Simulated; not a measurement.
Bare Li wire along [100], 5 atoms a period

Method: PBE (plane waves to 420 eV, PAW). Mesh 1×1×18. No spin polarisation. It repeats along c; a and b span vacuum. An idealised model, cut from the bulk lattice. It keeps the symmetry and period of its start, so it need not be a minimum against all distortions. Buckling under compression is shut out by symmetry and the short period.

* **period along the axis (5 atoms)**: 3.305 Å
* **largest distance between nuclei across the axis**: 4.47 Å
* **energy over the bulk Li**: +456 meV/atom
* **PBE gap**: none (under 0.01 eV)
* **crossings of the Fermi level between Γ and the zone edge (49 points)**: 3, each for both spins (ideal conductance 3 × 2e²/h)
* **work function (PBE)**: 2.46 eV
* **axial stiffness dF/dε**: 11 nN

```
CELL_PARAMETERS angstrom
     14.50000     0.00000     0.00000
      0.00000    14.50000     0.00000
      0.00000     0.00000     3.30549
ATOMIC_POSITIONS crystal
  Li 0.39099 0.39099 0.50000
  Li 0.39099 0.60901 0.50000
  Li 0.50000 0.50000 0.00000
  Li 0.60901 0.39099 0.50000
  Li 0.60901 0.60901 0.50000
```
